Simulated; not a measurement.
# InSb under a change: x(As) = 0.833, 12 atoms, R3

The reference is InSb in the wurtzite structure (space group P6_3mc, No. 186; a = 4.597 Å, c = 7.566 Å; a cell from a computed database, its experimental status unchecked).

The other end (x = 1) is InAs in the wurtzite structure (space group P6_3mc, No. 186; a model cell, its experimental status unchecked): 28.19 Å³/atom, gap zero; this end may not be an ambient phase.

The change: a fraction x = 0.833 of the Sb sites is given to As, ordered in a cell of 12 atoms (starting symmetry R3) and fully relaxed.

All numbers come from PBEsol (plane waves to 420 eV, PAW, no spin-orbit coupling), earlier PAW set. Γ-centred 6×6×6 mesh, Fermi–Dirac width 0.05 eV, for the changed cell.

- Density = 5.62 g/cm³ (base 5.67 g/cm³)
- Band gap = zero (base zero)
- Mixing energy = +0.01 eV/atom (to 0.01 eV only: unlike meshes or grids) (against an end that may be hypothetical)
- Deviation of the volume from the linear (Vegard-type) interpolation = -0.3 %
- Mean first-shell distances = Sb–In 2.785 Å (shortest in the end compound 2.820 Å), As–In 2.644 Å (shortest in the end compound 2.633 Å)

Cost of the whole job for the changed cell (relaxation, final SCF and bands): very roughly 16 core-minutes.

These are small ordered cells, not random alloys; other orderings at the same x differ. With Sb present, leaving out spin-orbit coupling can change the band edges. Stability against distortions was not tested. The base started in Cmc2_1 and relaxed to P6_3mc at this level. All final runs are without spin polarisation. This is not the structure that InSb has at room temperature and ambient pressure. This is not the structure that InAs has at room temperature and ambient pressure. The zero or small gap of In6SbAs5, InSb and InAs can change with the level of theory.

The program is an electronic-structure code.
